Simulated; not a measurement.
## Step by step: surface energy of the MgB2(0001) slab, the mean of its two faces

Consider the surface energy of the MgB2(0001) slab, the mean of its two faces. Reaction: 6 MgB2 (P6/mmm) → cell A.

A: a slab of MgB2 (P6/mmm) cut along (0001), 18 atoms, hexagonal cell of 3.08 Å (8.2 Å²), symmetry P6mm, 19.3 Å thick under 16 Å of vacuum, in-plane vectors held at the crystal's; planes from bottom to top: (B2 | Mg) × 6, its two faces unlike (dipole correction applied); all atoms within 0.5 Å of the crystal's sites, so no reconstruction; spin state with PBE: run without spin.

The program with PAW potentials; structures come from PBE relaxations, nuclei static, no net charge. The program runs with its default PAW set. A dispersion term (D3(BJ), or D4 for r2SCAN) was computed beside these levels and is taken off wherever the name lacks it.

Total energies of the cells in eV, at zero smearing width. They compare only within one column; the weights balance every element.

```json
[
 {"cell": "A: MgB2(0001) slab", "atoms": "18", "weight": "+1", "PBE": "-13414.12041"},
 {"cell": "MgB2 (P6/mmm)", "atoms": "3", "weight": "−6", "PBE": "-2236.02822"}
]
```

PBE: (-13414.12041) − 6 × (-2236.02822) = 2.0489 eV; dividing by 2 × 8.202 Å² and converting at 16.022 J/m² per eV/Å² gives 2.00 J/m².
